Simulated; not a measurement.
A working input for a (001) slab of Ce (cut from a parent of space group no. 225; 4 atoms in the cell) (DFT, PBE, plane waves, default PAW files):

Input:
```yaml
crystal:
  lattice:
    - [3.303907, 0.000000, 0.000000]
    - [-3.303907, 3.303907, 0.000000]
    - [0.000000, 0.000000, 17.008600]
  atoms:
    - { symbol: Ce, position: [0.000000, 0.000000, 0.431323] }
    - { symbol: Ce, position: [0.000000, 0.500000, 0.293969] }
    - { symbol: Ce, position: [0.000000, 0.000000, 0.706031] }
    - { symbol: Ce, position: [0.000000, 0.500000, 0.568677] }
basis:
  ecutwfc: 420.0
kpoints:
  mp_grid:
    grid: [17, 17, 1]
hamiltonian:
  xc: pbe
  pseudopotentials:
    kind: paw
efield:
  axis: 3
  dipole_correction: true
scf:
  occupations:
    method: fermi_dirac
    width: 0.1
output:
  forces: true
  eigenvalues: true
```

The run converged in 11 iterations: free energy E − TS (on the zero of these files) -26301.1135 eV; Fermi level (on the code's own zero) 8.16 eV; largest force (vector length) 0.100 eV/Å. Each of these slips is then made, one at a time:

(1)
```diff
-    width: 0.1
+    width: 1.0
```

(2)
```diff
+  convergence:
+    dr2_threshold: 1.0e+00 eV
```

**Question.** How does each altered input end?

**Answer.** 
(1) A smearing width that is far too large. The run converged in 12 iterations without an error; against the sound input the free energy drops by 4.66 eV/atom and the largest force goes from 0.100 to 1.525 eV/Å.

(2) A convergence threshold that is too loose. The run converged in 6 iterations, and against the sound input the free energy is nearly the same (within 1 meV/atom) and the largest force hardly changes (0.100 to 0.103 eV/Å). The full log also holds (shortened here): “iter 3 did not close the SCF: its close was put off for the readings that it lacked (scf_convergence_deferred on its scf_iter line)” and “iter 4 did not close the SCF: its close was put off for the readings that it lacked (scf_convergence_deferred on its scf_iter line)”.

The starting cell comes from a database of computed structures (which also holds hypothetical and non-ambient phases and stackings), without a prior relaxation at this level. The slab is cut from that crystal, and its faces are unrelaxed. Spin polarisation is off. The f electrons are in the valence without U or exact exchange, which can misplace them near the Fermi level. Spin-orbit terms, which matter for f shells, are left out.

Left out of this page: 1 run of the series stopped by limits of time or memory; 2 runs of the series with a known weakness of the program.
